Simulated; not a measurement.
Structures of equal composition on the (000-1) surface of wurtzite AlN (N plane on top): 2x2 O adatom at H3; 2x2 O adatom at T4. The slabs share one bottom face, and each structure is named by its start. These are constructed structures in small cells; real faces may alloy, dewet or reconstruct in larger ones, and not all known structures of the face are among them. Slabs of about 13 Å, Fermi-Dirac smearing of 0.025 eV. Bottom of the slabs: H caps. Relaxed from the named starts with such symmetry as they have, on meshes of like density; energies extrapolated to zero smearing; spin only where a row says so; no spin-orbit coupling, no U. Brackets mark spin-polarised runs, whose order is one that fits the cell; their moments are per 2x2 cell. Where a second, spin-polarised start was run, the lower counts.

The numbers are results of r2SCAN, at the PBE geometry (plane waves to 500 eV, PAW), not measurements.

Rank these by energy per 1x1 cell (lowest first), as r2SCAN, at the PBE geometry gives it.

2x2 O adatom at H3 (0.000 eV [spin, 3.0 μB a cell], no gap on the mesh), 2x2 O adatom at T4 (0.318 eV [spin, 0.8 μB a cell], no gap on the mesh)
